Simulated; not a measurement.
# Alloy series in HfO2

The parent structure is HfO2 in the fluorite structure (space group Fm-3m, No. 225; a = 5.058 Å).

The other end (x = 1) is ZrO2 in the fluorite structure (space group Fm-3m, No. 225): 10.98 Å³/atom, gap 3.89 eV; this end may not be an ambient phase.

Zr replaces a fraction x of Hf; each row is one arrangement (x, atoms in the cell, starting space group or random), fully relaxed.

Level of theory: r2SCAN (PAW; 500 eV plane waves; scalar-relativistic without spin-orbit coupling).

Candidates:
(a) x(Zr) = 0.25, 12 atoms, C2/m
(b) x(Zr) = 0.333, 9 atoms, P-3m1
(c) x(Zr) = 0.5, 12 atoms, I4_1/amd

For the base:

```
Quantity    Value
--------  -------
Band gap  4.30 eV
```

Problem. Order them by band gap, highest first.

Solution. (a) x(Zr) = 0.25, 12 atoms, C2/m (4.11 eV), (b) x(Zr) = 0.333, 9 atoms, P-3m1 (4.05 eV), (c) x(Zr) = 0.5, 12 atoms, I4_1/amd (4.02 eV)

These are small ordered cells, not random alloys; other orderings at the same x differ. With Hf present, leaving out spin-orbit coupling can change the band edges. No phonon test of stability was made. This is not the structure that HfO2 has at room temperature and ambient pressure. This is not the structure that ZrO2 has at room temperature and ambient pressure.
